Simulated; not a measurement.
# A computed series for MgSe: response to strain

The parent structure is MgSe in the rock salt structure (space group Fm-3m, No. 225; a = 5.472 Å). Axes: x, y, z lie along the cube axes.

Strains are applied to the cell and any free atomic positions relax; under biaxial strain the out-of-plane vector relaxes too.

Level of theory: r2SCAN, PAW, 500 eV (no spin-orbit coupling).

Candidates:
(a) isotropic strain +1.80 %
(b) isotropic strain +1.87 %
(c) strain tensor (xx, yy, zz, yz, xz, xy) = (+0.46, −0.82, +0.37, +0.91, −0.34, −0.63) %
(d) uniaxial strain ε_zz = −4.03 %
(e) biaxial strain −0.69 %, plane normal [001], relaxed out of plane

Notes on the quantities. energy relative to the base: free energy F.

### Question
Order them by energy relative to the base, highest first.

### Answer
(d) uniaxial strain ε_zz = −4.03 % (+15 meV/atom), (b) isotropic strain +1.87 % (+13 meV/atom), (a) isotropic strain +1.80 % (+12 meV/atom), (c) strain tensor (xx, yy, zz, yz, xz, xy) = (+0.46, −0.82, +0.37, +0.91, −0.34, −0.63) % (+2.3 meV/atom), (e) biaxial strain −0.69 %, plane normal [001], relaxed out of plane (+0.9 meV/atom)

Whether these cells are dynamically stable was not tested.
